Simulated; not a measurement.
## MgS: element substitutions

The parent structure is MgS in the rock salt structure (space group Fm-3m, No. 225; a = 5.182 Å).

Each row replaces one element on all its sites; cell and atoms are relaxed.

Levels (PAW): PBEsol (420 eV, spin-orbit coupling left out); r2SCAN (500 eV, spin-orbit coupling left out); HSE06 (420 eV, spin-orbit coupling left out).

Band gaps by level, all at the geometries relaxed with PBEsol:

| case | PBEsol | r2SCAN | HSE06 |
|---|---|---|---|
| base | 2.73 eV | 3.49 eV | 3.83 eV |
| S → O | 4.62 eV | 5.61 eV | 6.47 eV |
| S → C | zero | zero | – |
| Mg → Ca | 2.16 eV | 2.72 eV | 3.33 eV |

Single points use the geometry relaxed with PBEsol. The hybrid gap comes from the SCF mesh plus the semilocal run's edge points and a few special points and is an upper bound. No phonon test of stability was made. As relaxed here, MgC is a hypothetical phase, not in the database extracts checked. All final runs are without spin polarisation.
